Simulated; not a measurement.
MoP: element substitutions

Take MoP (space group P-6m2, No. 187; a = 3.2064 Å, c = 3.1740 Å) as the base.

Each row replaces one element on all its sites; cell and atoms are relaxed.

Calculations: Kohn–Sham DFT with the PBEsol functional, run with PAW and 420 eV plane waves, spin-orbit coupling left out, earlier PAW set.

| variant | volume per atom | c/a ratio |
|---|---|---|
| base | 14.13 Å³ | 0.990 |
| P → S | 14.10 Å³ | 1.030 |
| Mo → Re | 14.02 Å³ | 0.897 |
| Mo → Ni | [?] | [?] |

Q: Complete the table.

A: 
- Mo → Ni, volume per atom: 12.50 Å³
- Mo → Ni, c/a ratio: 0.721

Whether these cells are dynamically stable was not tested. As relaxed here, MoS, ReP and NiP are hypothetical phases, not in the database extracts checked. Seeded moments were not kept for Mo → Ni. The final runs are not spin-polarised. An odd electron count without spin: MoP and NiP. NiP changed shape or symmetry markedly on relaxing and may have left the parent's structure type. MoS has a high density of states at the Fermi level and may be magnetic at this level.
